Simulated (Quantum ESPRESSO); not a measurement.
# Refining one setting for CaSi (Cmcm, 4 atoms in the cell)

```
CaSi
1.0
    2.34595    -5.51732     0.00000
    2.34595     5.51732     0.00000
    0.00000     0.00000     3.99680
Si Ca
2 2
Cartesian
  2.34595  -4.74490   0.99920
  2.34595   4.74490   2.99760
  2.34595  -1.54485   0.99920
  2.34595   1.54485   2.99760
```

Method of the run: PBEsol, GBRV 1.5 ultrasoft (PBESOL) pseudopotentials (plane waves; Quantum ESPRESSO).

The starting cell comes from a database of published, mostly measured structures (it also holds non-ambient and calculated ones), without a prior relaxation at this level. Its lattice was rescaled by a random factor within 2.5 % of one. In the base run, with a pressure of about -5 GPa the cell is away from its equilibrium volume at this level.

Held fixed: occupations = smearing; smearing = marzari-vanderbilt; degauss = 0.0073499 Ry; potentials = {Si: si_pbesol_v1.uspp.F.UPF, Ca: ca_pbesol_v1.uspp.F.UPF}; K_POINTS = automatic 8 8 8 0 0 0; conv_thr = 1e-08 Ry. Moved along with it: ecutrho.

ΔF is the free energy per atom less that of the last row (80 Ry).

```
ecutwfc  ΔF (meV/atom)  pressure (GPa)  largest force (eV/Å)  plane waves  iterations
-------  -------------  --------------  --------------------  -----------  ----------
16 Ry            492.1          -22.78                 0.295          770           8
20 Ry             48.5           -8.09                 0.297         1073           9
24 Ry              3.6           -5.63                 0.301         1412           9
28 Ry              2.1           -5.46                 0.301         1773           9
32 Ry             1.69           -5.47                 0.301         2154           9
36 Ry             1.37           -5.46                 0.301         2572           9
40 Ry             1.22           -5.47                 0.301         3002           9
46 Ry             0.83           -5.47                 0.302         3704           9
52 Ry             0.47           -5.47                 0.302         4448           9
60 Ry             0.31           -5.46                 0.302         5528           9
70 Ry             0.14           -5.47                 0.302         6932           9
80 Ry             0.00           -5.46                 0.302         8469           9
```

Energy within 5 meV/atom of the last row: from ecutwfc = 24 Ry on; the one before it is off by 48 meV/atom.
